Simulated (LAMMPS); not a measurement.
An MD run on a melt made from Ni (fcc), 864 atoms, at 1560 K and 0 GPa, brought to that temperature within a few picoseconds.

Model: classical MD, pair style meam, file Ni.meam (LAMMPS).

Task: What does the simulation give for the enthalpy per atom, the self-diffusion coefficient of Ni (not corrected for cell size; error set to 5 % at least), the volume per atom?

Result: enthalpy per atom: -3.7991 ± 0.0005 eV; self-diffusion coefficient of Ni (not corrected for cell size; error set to 5 % at least): (1.35 ± 0.07) × 10^-5 cm²/s; volume per atom: 12.470 ± 0.005 Å³.

Caution: this liquid lies under the measured melting point of 1728 K, so it is undercooled or the potential melts low.
